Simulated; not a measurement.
Faces of graphite in 1x1 cells, as slabs relaxed from ideal cuts; for each face the lowest of the symmetric, stoichiometric cuts that were computed, all without spin polarisation. Bare zigzag edges, as on (10-10), are magnetic in reality, which would lower that face's γ. The slabs keep the symmetry of their cuts, except on (11-21), where the relaxed slab has none left; real faces may buckle, or reconstruct in larger cells. On (10-11) the relaxation rebuilt the whole thin slab: atoms moved by up to 2.6 Å, the sheets turned upright and the edges of neighbouring sheets bonded to each other. Its relaxed γ and work function belong to that rebuilt slab, not to a slightly relaxed cut. Unrelaxed γ is from free energies at 0.1 eV Fermi-Dirac smearing, relaxed γ from energies extrapolated to zero smearing, so small differences between the two columns, as on (10-10), are not relaxation alone. No spin-orbit coupling, no Hubbard U.

Calculation: PBE with D3(BJ) dispersion (plane waves to 420 eV, PAW).

```
face     cell area (Å²)  outermost plane spacing of the ideal cut (Å)  γ unrelaxed (J/m²)  γ relaxed (J/m²)  work function, top face (eV)
-------  --------------  --------------------------------------------  ------------------  ----------------  ----------------------------
(0001)             5.26                                          3.37                0.18              0.18                             …
(10-10)           16.64                                          0.71                6.64                 …                          6.32
(10-11)           17.45                                          0.34                6.28              2.65                             …
(11-20)           28.82                                          1.23                6.09              4.99                             …
(11-21)           29.29                                          0.61                6.00              4.92                          5.19
```

Q: What belongs in the gaps?

A: 
- (0001), work function, top face (eV): 4.26
- (10-10), γ relaxed (J/m²): 6.46
- (10-11), work function, top face (eV): 4.40
- (11-20), work function, top face (eV): 5.18
